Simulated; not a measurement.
Start of a relaxation of (ZnSe)6/(HgS)6 zinc blende (001) superlattice on HgS (HgS held in this type, which need not be the stable form):

```
CELL_PARAMETERS angstrom
      4.23747     0.00000     0.00000
      0.00000     4.23747     0.00000
      0.00000     0.00000    34.56737
ATOMIC_POSITIONS crystal
  Zn 0.00000 0.00000 0.00000
  Se 0.50000 0.00000 0.04001
  Zn 0.50000 0.50000 0.08002
  Se 0.00000 0.50000 0.12004
  Zn 0.00000 0.00000 0.16005
  Se 0.50000 0.00000 0.20006
  Zn 0.50000 0.50000 0.24007
  Se 0.00000 0.50000 0.28009
  Zn 0.00000 0.00000 0.32010
  Se 0.50000 0.00000 0.36011
  Zn 0.50000 0.50000 0.40012
  Se 0.00000 0.50000 0.44014
  Hg 0.00000 0.00000 0.48180
  S  0.50000 0.00000 0.52512
  Hg 0.50000 0.50000 0.56844
  S  0.00000 0.50000 0.61177
  Hg 0.00000 0.00000 0.65509
  S  0.50000 0.00000 0.69841
  Hg 0.50000 0.50000 0.74173
  S  0.00000 0.50000 0.78505
  Hg 0.00000 0.00000 0.82837
  S  0.50000 0.00000 0.87169
  Hg 0.50000 0.50000 0.91501
  S  0.00000 0.50000 0.95833
```

These are PBE (plane waves to 420 eV, PAW) values and carry that method's errors. Spin–orbit coupling is left out. Its k-point mesh 7×7×1, Fermi–Dirac width 0.01 eV.

Held fixed: cell quantities a, b, angles; free forces relaxed under 0.02 eV/Å.

Question: What does it relax into, and how much energy is released?

Answer: The energy falls by 0.239 eV, and the end has space group Pmm2, which the start had and the run cannot lower.

```
CELL_PARAMETERS angstrom
      4.23747     0.00000     0.00000
      0.00000     4.23747     0.00000
      0.00000     0.00000    34.23212
ATOMIC_POSITIONS crystal
  Zn 0.00000 0.00000 0.99894
  Se 0.50000 0.00000 0.03840
  Zn 0.50000 0.50000 0.07789
  Se 0.00000 0.50000 0.11757
  Zn 0.00000 0.00000 0.15718
  Se 0.50000 0.00000 0.19683
  Zn 0.50000 0.50000 0.23646
  Se 0.00000 0.50000 0.27610
  Zn 0.00000 0.00000 0.31574
  Se 0.50000 0.00000 0.35538
  Zn 0.50000 0.50000 0.39512
  Se 0.00000 0.50000 0.43422
  Hg 0.00000 0.00000 0.48279
  S  0.50000 0.00000 0.52657
  Hg 0.50000 0.50000 0.57041
  S  0.00000 0.50000 0.61411
  Hg 0.00000 0.00000 0.65788
  S  0.50000 0.00000 0.70159
  Hg 0.50000 0.50000 0.74534
  S  0.00000 0.50000 0.78908
  Hg 0.00000 0.00000 0.83280
  S  0.50000 0.00000 0.87656
  Hg 0.50000 0.50000 0.92029
  S  0.00000 0.50000 0.96438
```
